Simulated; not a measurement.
**Response to strain in Cs**

Base system: Cs in the bcc (W type) structure (space group Im-3m, No. 229; a = 6.0072 Å; relaxed with 0.1 eV smearing). Axes: x, y, z lie along the cube axes.

Strains are applied to the cell and any free atomic positions relax.

All numbers come from PBEsol (PAW; 420 eV plane waves; no spin-orbit coupling).

Notes on the quantities. energy relative to the base: free energy F; pressure: mean of the normal stresses, compression positive.

| variant | volume per atom | energy relative to the base | pressure |
|---|---|---|---|
| base | 108.39 Å³ | 0 meV/atom | 0.0 GPa |
| uniaxial strain ε_zz = −3.00 % | 105.14 Å³ | +0.8 meV/atom | 0.1 GPa |
| uniaxial strain ε_zz = −2.50 % | 105.68 Å³ | +0.5 meV/atom | 0.1 GPa |
| uniaxial strain ε_zz = −2.00 % | 106.22 Å³ | +0.3 meV/atom | 0.0 GPa |
| uniaxial strain ε_zz = −1.50 % | 106.76 Å³ | +0.2 meV/atom | 0.0 GPa |
| uniaxial strain ε_zz = −0.50 % | 107.85 Å³ | 0.0 meV/atom | 0.0 GPa |
| uniaxial strain ε_zz = +0.50 % | 108.93 Å³ | 0.0 meV/atom | 0.0 GPa |
| uniaxial strain ε_zz = +1.00 % | 109.47 Å³ | +0.1 meV/atom | 0.0 GPa |
| uniaxial strain ε_zz = +2.00 % | 110.56 Å³ | +0.3 meV/atom | 0.0 GPa |
| uniaxial strain ε_zz = +2.50 % | 111.10 Å³ | +0.4 meV/atom | 0.0 GPa |

Whether these cells are dynamically stable was not tested. The final runs are not spin-polarised.
